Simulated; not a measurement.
Start from AgCl in the rock salt structure (space group Fm-3m, No. 225; a = 5.6115 Å). Axes: x, y, z lie along the cube axes.

Computed with PBE/PAW, no spin-orbit coupling.

Base values:

The pressure comes out as 0.0 kbar, the electron mass is 0.27 mₑ (at Γ) and the band gap comes out as 0.92 eV.

Modification: the cell is compressed by 2.00 % along z with no lateral relaxation; the atoms relax in the strained cell.

Predict the new pressure.

The pressure (mean of the normal stresses, compression positive) goes from zero to 9.3 kbar.

What does the calculation give for the electron mass after the change?

The electron mass goes from 0.27 mₑ (at Γ) to 0.26 mₑ along z, 0.27 mₑ across (at Γ).

How does this affect the energy relative to the base?

The energy increases by 1.6 meV/atom.

What happens to the band gap?

The band gap falls by 0.065 eV, from 0.92 eV to 0.86 eV.

Effective masses come from finite differences of ±0.01 Å⁻¹. Stability against distortions was not tested.
